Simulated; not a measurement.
Consider a (001) superlattice of 6 double layers of Ge and 6 of Si0.625Ge0.375 (both in the zinc blende type), in-plane lattice that of Si; the cell holds Ge66Si30 (the alloy is one fixed pattern in a 16-atom cell, repeated, and so ordered).

The numbers are results of PBE (plane waves to 420 eV, PAW), not measurements. Spin–orbit coupling is left out; PBE gaps are too small against experiment. Its k-point mesh 4×4×1, Fermi–Dirac width 0.01 eV.

Predict its period and gap.

The period is 34.75 Å, the in-plane lattice vector is 7.738 Å and the strain of bulk Ge held on this lattice, in plane and along the normal comes out as -5.03 %, then +3.50 %. The PBE gap of the superlattice over the mesh and listed points off it is 0.12 eV.
